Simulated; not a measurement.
Response to strain in TlCl

Consider TlCl in the CsCl type structure (space group Pm-3m, No. 221; a = 3.900 Å). Axes: x, y, z lie along the cube axes.

Strains are applied to the cell and any free atomic positions relax; under biaxial strain the out-of-plane vector relaxes too.

Level of theory: PBE, no spin-orbit coupling.

```json
[
 {"biaxial strain, plane normal [111], relaxed out of plane (%)": "0", "out-of-plane strain (%)": "0.00"},
 {"biaxial strain, plane normal [111], relaxed out of plane (%)": "0.42", "out-of-plane strain (%)": "-0.53"},
 {"biaxial strain, plane normal [111], relaxed out of plane (%)": "0.83", "out-of-plane strain (%)": "-1.01"},
 {"biaxial strain, plane normal [111], relaxed out of plane (%)": "1.25", "out-of-plane strain (%)": "?"},
 {"biaxial strain, plane normal [111], relaxed out of plane (%)": "1.67", "out-of-plane strain (%)": "-1.83"},
 {"biaxial strain, plane normal [111], relaxed out of plane (%)": "2.08", "out-of-plane strain (%)": "-2.20"},
 {"biaxial strain, plane normal [111], relaxed out of plane (%)": "2.5", "out-of-plane strain (%)": "-2.56"}
]
```

**Question.** Fit ε⊥ = −νε + γε² (strains in %) to the rows shown and predict the withheld row.

**Answer.** Least squares on the printed values gives ν = 1.28 (the biaxial Poisson response) and γ = 0.106 (largest residual 0.02 %); this predicts -1.44 %, and the run gives -1.42 %, 0.02 higher.

Whether these cells are dynamically stable was not tested.
